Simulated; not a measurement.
Starting structure for F on monolayer 1H MoS2, one in a 3x3 cell, started at the site 'bridge S-S (span 3.2 Å)'.

Host crystal: monolayer 1H MoS2, with a band gap (PBE, scalar-relativistic without spin-orbit coupling).

```yaml
crystal:
  lattice:
    - [9.55396, 0.00000, 0.00000]
    - [-4.77698, 8.27397, 0.00000]
    - [0.00000, 0.00000, 22.50000]
  atoms:
    - { symbol: Mo, position: [0.11111, 0.22222, 0.50000] }
    - { symbol: Mo, position: [0.11111, 0.55556, 0.50000] }
    - { symbol: Mo, position: [0.11111, 0.88889, 0.50000] }
    - { symbol: Mo, position: [0.44444, 0.22222, 0.50000] }
    - { symbol: Mo, position: [0.44444, 0.55556, 0.50000] }
    - { symbol: Mo, position: [0.44444, 0.88889, 0.50000] }
    - { symbol: Mo, position: [0.77778, 0.22222, 0.50000] }
    - { symbol: Mo, position: [0.77778, 0.55556, 0.50000] }
    - { symbol: Mo, position: [0.77778, 0.88889, 0.50000] }
    - { symbol: S, position: [0.22222, 0.11111, 0.56945] }
    - { symbol: S, position: [0.22222, 0.44444, 0.56945] }
    - { symbol: S, position: [0.22222, 0.77778, 0.56945] }
    - { symbol: S, position: [0.55556, 0.11111, 0.56945] }
    - { symbol: S, position: [0.55556, 0.44444, 0.56945] }
    - { symbol: S, position: [0.55556, 0.77778, 0.56945] }
    - { symbol: S, position: [0.88889, 0.11111, 0.56945] }
    - { symbol: S, position: [0.88889, 0.44444, 0.56945] }
    - { symbol: S, position: [0.88889, 0.77778, 0.56945] }
    - { symbol: S, position: [0.22222, 0.11111, 0.43055] }
    - { symbol: S, position: [0.22222, 0.44444, 0.43055] }
    - { symbol: S, position: [0.22222, 0.77778, 0.43055] }
    - { symbol: S, position: [0.55556, 0.11111, 0.43055] }
    - { symbol: S, position: [0.55556, 0.44444, 0.43055] }
    - { symbol: S, position: [0.55556, 0.77778, 0.43055] }
    - { symbol: S, position: [0.88889, 0.11111, 0.43055] }
    - { symbol: S, position: [0.88889, 0.44444, 0.43055] }
    - { symbol: S, position: [0.88889, 0.77778, 0.43055] }
    - { symbol: F, position: [0.05556, 0.27778, 0.60412] }
```

All values below come from PBE (plane waves to 420 eV, PAW).

Slab: 28 atoms; k 2x2x1, smearing 0.01 eV, dipole-corrected; 1 atoms held, the rest relaxed; no symmetry held; spin-polarised, no spin-orbit, no U, no dispersion correction. Held atoms (counted from 1): 5.

Task: Which atoms move most when this structure relaxes, how far, and what energy is gained?

Result: the energy falls by 2.85 eV. The run ends with a moment of 1.0 μB a cell. At the end it is bonded to S. In PBE it is, or lies within 0.03 eV of, the lowest of the starts that converged. F starts midway between two equivalent S atoms, so a mirror-image move towards the other one would be an equally good answer. Moves over a fifth of the largest (Å, atoms counted from 1):

| atom | Δx | Δy | Δz |
|---|---|---|---|
| F28 | 0.30 | 1.10 | 0.96 |

Path of the relaxation:

```csv
step,E − E_final (eV),largest force component (eV/Å)
1,2.852,6.171
3,1.055,2.312
5,0.531,0.553
7,0.382,0.546
9,0.141,0.508
11,0.015,0.350
13,0.002,0.077
15,0.000,0.016
```
